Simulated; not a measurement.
The reference is ZrN in the rock salt structure (space group Fm-3m, No. 225; a = 4.586 Å). Axes: x, y, z lie along the cube axes.

Method: r2SCAN, PAW, 500 eV (spin-orbit coupling left out), earlier PAW set.

For the base:

```
Quantity                        Result
-----------------------------  -------
Shortest interatomic distance  2.293 Å
```

The change: a free-standing slab of 3 layers (6 atoms, 2 a layer) is cut normal to the z axis, with 15 Å of vacuum and the in-plane cell held at bulk.

### Question
How does this affect the excess energy per area of both faces?

### Answer
The excess energy per area of both faces (slab less bulk energy over the cell's area: twice a surface energy) comes out as 3.1 J/m² (uncertain by up to 0.09 J/m²).

### Question
Predict the new shortest interatomic distance.

### Answer
The shortest interatomic distance decreases by 0.136 Å (2.293 Å → 2.157 Å).

### Question
Predict the new change of the spacing d12 from its bulk value of 2.293 Å.

### Answer
The change of the spacing d12 from its bulk value of 2.293 Å is -1.3 %.

The excess energy carries the mismatch between the slab's and the bulk's meshes. Whether these cells are dynamically stable was not tested. All final runs are without spin polarisation. An odd electron count without spin: ZrN.
